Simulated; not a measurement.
Consider ZnS in the wurtzite structure (space group P6_3mc, No. 186).

```xyz
4
Lattice="3.7822 0.0000 0.0000 -1.8911 3.2755 0.0000 0.0000 0.0000 6.2077" Properties=species:S:1:pos:R:3 pbc="T T T"
Zn     0.0000     2.1836     0.0026
Zn     1.8911     1.0918     3.1064
S      0.0000     2.1836     2.3253
S      1.8911     1.0918     5.4291
```

Cartesian axes are those of the cell as printed.

Calculations: DFT with PBEsol, PAW potentials and a 420 eV plane-wave cutoff, no SOC.

Perturbation: the cell is stretched by 1.80 % along x with no lateral relaxation, atoms relaxed at fixed cell.

Task: Predict the stress tensor and what it implies for the stiffness.

Result: Stress of the strained cell less that of the base (GPa, compression positive):
```
  -2.19    0.00    0.00
   0.00   -1.02    0.00
   0.00    0.00   -0.79
```

Then −Δσ_ii/ε with ε = 0.0180 gives secant stiffness values (nonlinear terms included at this strain): C11 ≈ 122 GPa, C12 ≈ 57 GPa and C13 ≈ 44 GPa.

No phonon test of stability was made.
